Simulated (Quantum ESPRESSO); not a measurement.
Short convergence ladders for NaTl (R3m, 4 atoms in the cell)

```
NaTl
1.0
    0.00000     3.75057     3.75057
    3.75057     0.00000     3.75057
    3.75057     3.75057     0.00000
Na Tl
2 2
Direct
  0.50385   0.50385   0.50385
  0.75000   0.75000   0.75000
  0.00000   0.00000   0.00000
  0.25000   0.25000   0.25000
```

Base method: LDA (PZ), GBRV 1.5 ultrasoft (LDA) pseudopotentials (plane waves; Quantum ESPRESSO).

Base settings: ecutwfc = 40 Ry; ecutrho = 200 Ry; occupations = smearing; smearing = gauss; degauss = 0.0073499 Ry; potentials = {Na: na_lda_v1.5.uspp.F.UPF, Tl: tl_lda_v1.2.uspp.F.UPF}; K_POINTS = automatic 3 3 3 0 0 0; conv_thr = 1e-11 Ry.

The count of work is k-points × plane waves × bands × iterations; it is no time. Core times come from one kind of shared machine, to one figure; runs under 30 s give none.

**Energy, pressure and forces against the cutoff**

Moved along: ecutrho.

The second cell is the first with its lattice scaled by 0.98.

The mesh stays at the base's, so the ladder's end is converged at best in this setting alone.

Only quantities that move along the ladder and can be compared are tabulated.

```csv
ecutwfc,free energy less the last step's (meV/atom),energy of the compressed cell less the first (meV/atom),pressure (GPa),largest difference of a force vector from the last step's (eV/Å),count of work / last
18 Ry,5438.62,150.34,-125.91,0.013,0.13
28 Ry,211.37,0.92,-6.75,0.000,0.23
34 Ry,76.08,4.31,-1.56,0.000,0.28
60 Ry,5.89,3.89,-0.48,0.000,0.65
80 Ry,0.00,3.90,-0.32,0.000,1.0
```

Coarsest ecutwfc that holds the energy of the compressed cell less the first within 0.2 meV/atom of the last step, with all finer ones: 60 Ry; the step before is off by 0.41 meV/atom.

Coarsest ecutwfc that holds the free energy within 5 meV/atom: not settled: the last two steps still differ by 5.9 meV/atom, over half the tolerance, so the ladder does not show it.

Coarsest ecutwfc that holds the pressure within 0.5 GPa of the last step, with all finer ones: 60 Ry; the step before is off by 1.2 GPa.

At the lowest cutoff the pressure lies 126 GPa under the last step's, the usual sign of Pulay stress in an incomplete plane-wave basis.

**The relaxed cell against the cutoff**

On NaTl (Fd-3m, 4 atoms in the cell): atoms on their sites.

In this ladder: calculation = vc-relax; tprnfor = default; tstress = default. Moved along: ecutrho.

The mesh stays at the base's, so the ladder's end is converged at best in this setting alone.

Only quantities that move along the ladder and can be compared are tabulated.

```tsv
ecutwfc	relaxed volume (Å³/atom)	relaxation steps	core time / last (rough)
20 Ry	17.805	5	–
24 Ry	21.076	4	–
28 Ry	23.280	4	–
34 Ry	24.547	5	0.3
40 Ry	25.224	5	0.4
48 Ry	26.077	4	0.5
60 Ry	25.780	5	0.8
80 Ry	25.951	5	1
```

Coarsest ecutwfc that holds the relaxed volume within 0.052 Å³/atom: not settled: the last two steps still differ by 0.17 Å³/atom, over half the tolerance, so the ladder does not show it.

At the lowest cutoff the cell relaxes to a volume 31 % smaller than at the highest. The relaxation keeps the plane waves of the starting cell, so it follows the Pulay stress; this is no minimum of the energy at constant cutoff.

On the base run: the starting cell comes from a database of computed structures (which also holds hypothetical and non-ambient phases and stackings), without a prior relaxation at this level. Its lattice was rescaled by up to half a per cent. One atom was moved a little off its site on purpose. Without a gap this mesh is coarse (it stands for a supercell whose shortest vector is 16 Å).
